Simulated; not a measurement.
Substrate model: C(100) 2x1 dimer surface, 2 rows of 3 dimers, 6 layers, bottom layer H-capped and fixed, every top atom capped by H; cell 10.1 x 7.5 Å; about 4 Å thick over the host's atoms, 24 atoms held. The numbers are results of PBE-D3(BJ) (plane waves to 420 eV, PAW), not measurements. Sampling: 1x2x1 k points. The slab states were run without spin polarisation. Slab thickness, cell and mesh are as stated and are not converged limits. Electronic energies at 0 K: ends relaxed, saddle points by climbing-image NEB or a search from the band's top, no zero-point energy. A partial Hessian shows a single imaginary mode at the top, within the atoms moved. The ends were relaxed from one prepared geometry each.

Step: SiF4 exchanges a ligand with a surface C-H group and HF forms. Bonds to break: C(64)-H(79), Si(a0)-F(a4). Bonds to form or keep: C(64)-Si(a0), H(79)-F(a4).

Relaxed start, atoms near the reaction:

```
atom    x (Å)  y (Å)   z (Å)
------  -----  -----  ------
C(1)    2.710  0.629   6.358
C(3)    3.067  1.886   5.542
C(5)    4.401  1.886   4.669
C(7)    4.401  0.629   3.699
H(14)   3.135  0.630   7.372
C(17)   2.710  3.144   6.358
C(19)   3.067  4.401   5.542
C(21)   4.401  4.402   4.669
C(23)   4.401  3.144   3.699
H(30)   3.134  3.143   7.372
C(33)   2.710  5.659   6.357
C(39)   4.401  5.659   3.699
H(46)   3.135  5.659   7.371
C(48)   6.094  0.629   6.357
C(49)   7.739  0.629   6.358
C(50)   5.736  1.886   5.540
C(51)   8.097  1.886   5.541
C(52)   6.917  1.886   4.593
C(53)   9.432  1.886   4.670
C(54)   6.917  0.629   3.777
H(62)   8.163  0.628   7.371
H(63)   5.666  0.627   7.370
C(64)   6.093  3.144   6.353
C(65)   7.739  3.144   6.357
C(66)   5.736  4.402   5.540
C(67)   8.097  4.402   5.541
C(68)   6.917  4.402   4.593
C(69)   9.432  4.401   4.669
C(70)   6.917  3.144   3.777
C(72)   5.737  3.144   2.829
C(73)   8.096  3.144   2.829
H(78)   8.167  3.145   7.369
H(79)   5.654  3.147   7.360
C(80)   6.093  5.659   6.357
C(81)   7.739  5.659   6.358
C(82)   5.736  6.916   5.541
C(86)   6.917  5.659   3.777
H(94)   8.162  5.659   7.372
H(95)   5.669  5.659   7.371
Si(a0)  6.159  2.773  10.289
F(a1)   4.775  2.264   9.728
F(a2)   6.126  2.717  11.866
F(a3)   7.323  1.848   9.763
F(a4)   6.408  4.262   9.831
```

Q: What does the calculation give for this step?

A: Barrier 3.24 eV forward and 1.83 eV back, reaction energy +1.41 eV (the top comes from a saddle search started at the highest image of an unfinished band).

Q: How long are the bonds that change, at the top of the path?

A: 
```tsv
pair	start (Å)	top (Å)	end (Å)
C(64)-H(79)	1.10	1.41	4.29
C(64)-Si(a0)	3.96	2.12	1.88
H(79)-F(a4)	2.81	1.19	0.94
Si(a0)-F(a4)	1.58	1.91	4.12
```
